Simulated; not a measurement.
One structure in several materials: (110) film, 5 layers, bare. Model cells with vacuum, each cut from its own PBE crystal and relaxed in the symmetry of the start, except Na, which has a lattice constant of 4.2 Å and its layers at the ideal bulk spacing; in-plane lattice held, smallest surface cell. Spin was allowed only where a name says so.

Candidates: Mo (bcc); Li (bcc); Ta (bcc); Na (bcc). Spin-orbit coupling is left out.

### Question
Rank these by work function (lowest first), as the program with PBE gives it.

### Answer
Na (bcc) (2.8 eV), Li (bcc) (3.2 eV), Mo (bcc) (4.5 eV), Ta (bcc) (4.7 eV)
